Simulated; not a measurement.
Data:

```yaml
crystal:
  lattice:
    - [3.67719, 0.00000, 0.00000]
    - [-1.83859, 3.18454, 0.00000]
    - [0.00000, 0.00000, 17.27314]
  atoms:
    - { symbol: As, position: [0.66667, 0.33333, 0.53972] }
    - { symbol: As, position: [0.33333, 0.66667, 0.46028] }
```

Level of theory: PBE, rigid bands (plane waves, PAW, scalar-relativistic). Condition of this run: biaxial strain +2 %. How the cell was made: cell and atoms relaxed with PBE, then loaded as said.

**Question.** What conductivity effective mass do dilute electrons have at 300 K?

**Answer.** 0.23 mₑ.

**Question.** And the band gap?

**Answer.** 1.79 eV at this level; semilocal functionals usually fall short of the measured gap.

Rigid bands, one relaxation time for all states, no polarons. Spin-orbit coupling is left out; where it splits the top of the valence band it changes the hole mass and lowers the gap.
